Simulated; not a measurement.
Take Mg$_{2}$Sn (space group Fm-3m, No. 225; a = 6.816 Å) as the base. Axes: x, y, z lie along the cube axes.

Calculations: PBE/PAW, no spin-orbit coupling.

Base values:

```
Item                            Result
-----------------------------  -------
Shortest interatomic distance  2.951 Å
```

It is then changed as follows: biaxial strain +3.27 %, plane normal [111], relaxed out of plane (Cartesian); in-plane vectors clamped, the third vector and the atoms free.

What happens to the energy relative to the base and shortest interatomic distance?

The energy goes up by 15 meV/atom; the shortest interatomic distance drops by 0.0139 Å, from 2.951 Å to 2.938 Å.

Whether these cells are dynamically stable was not tested.
